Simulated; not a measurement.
Consider a 16-atom cell of (Al,Ga)N started in the rock salt structure, site fractions Al 0.125, Ga 0.875, short-range order -0.14 among the nearest mixed sites of the first mixed sublattice (0 is random, a negative value favours unlike neighbours), space group Fm-3m at the end, an ordered arrangement that its symmetry holds. Its start:

```xyz
16
Lattice="0.0000 4.2512 4.2512 4.2512 0.0000 4.2512 4.2512 4.2512 0.0000" Properties=species:S:1:pos:R:3 pbc="T T T"
Ga     0.0000     0.0000     0.0000
Ga     2.1255     2.1256    -0.0001
Ga     2.1256     0.0000     2.1256
Ga     4.2512     2.1256     2.1256
Ga     0.0000     2.1256     2.1256
Ga     2.1256     4.2512     2.1256
Al     2.1255     2.1256     4.2511
Ga     4.2512     4.2512     4.2512
N      2.1256     2.1256     2.1582
N      4.2512     4.2512     2.1256
N      4.2186     2.1256     4.2512
N      6.3768     4.2838     4.2512
N      2.1256     4.2186     4.2512
N      4.2838     6.3768     4.2512
N      4.2512     4.2512     6.3768
N      6.3768     6.3768     6.3442
```

Calculation: PBE (plane waves to 420 eV, PAW). Scalar-relativistic, without spin–orbit coupling; PBE gaps are too small against experiment. Its k-point mesh 4×4×4, Fermi–Dirac width 0.01 eV.

### Question
Predict the alloy's volume, bond lengths and gap.

### Answer
| Quantity | Value |
|---|---|
| volume per atom | 9.56 Å³ |
| Ga–N bonds (within 1.22 times the sum of covalent radii) | 2.127 Å on average, from 2.122 to 2.156 (42) |
| Al–N bonds (within 1.22 times the sum of covalent radii) | 2.089 Å on average, from 2.089 to 2.089 (6) |
| PBE gap over the mesh and listed points off it | 0.61 eV |
